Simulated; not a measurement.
# A computed series for TiAl: response to strain

Take TiAl (space group P4/mmm, No. 123; relaxed with 0.1 eV smearing) as the base.

```
CELL_PARAMETERS angstrom
      2.76616     0.00000     0.00000
      0.00000     2.76616     0.00000
      0.00000     0.00000     4.00209
ATOMIC_POSITIONS crystal
  Ti 0.00000 0.00000 0.00000
  Al 0.50000 0.50000 0.50000
```

Cartesian axes are those of the cell as printed.

Strains are applied to the cell and any free atomic positions relax; under biaxial strain the out-of-plane vector relaxes too.

Computed with LDA (PAW; 420 eV plane waves; scalar-relativistic without spin-orbit coupling).

Notes on the quantities. pressure: mean of the normal stresses, compression positive.

| case | volume per atom | pressure |
|---|---|---|
| base | 15.31 Å³ | 0.0 GPa |
| biaxial strain −3.00 %, plane normal [001], relaxed out of plane | 14.87 Å³ | 3.9 GPa |
| biaxial strain −2.50 %, plane normal [001], relaxed out of plane | 14.95 Å³ | 3.2 GPa |
| biaxial strain −2.00 %, plane normal [001], relaxed out of plane | 15.02 Å³ | 2.5 GPa |
| biaxial strain −1.50 %, plane normal [001], relaxed out of plane | ? | ? |
| biaxial strain −1.00 %, plane normal [001], relaxed out of plane | 15.17 Å³ | 1.2 GPa |
| biaxial strain −0.50 %, plane normal [001], relaxed out of plane | 15.24 Å³ | 0.6 GPa |
| biaxial strain +1.00 %, plane normal [001], relaxed out of plane | 15.44 Å³ | -1.1 GPa |
| biaxial strain +2.50 %, plane normal [001], relaxed out of plane | 15.60 Å³ | -2.4 GPa |
| biaxial strain +3.00 %, plane normal [001], relaxed out of plane | 15.66 Å³ | -2.8 GPa |

### Question
Some entries are withheld; estimate them.

### Answer

- biaxial strain −1.50 %, plane normal [001], relaxed out of plane, volume per atom: 15.10 Å³
- biaxial strain −1.50 %, plane normal [001], relaxed out of plane, pressure: 1.8 GPa

Whether these cells are dynamically stable was not tested. The final runs are not spin-polarised.
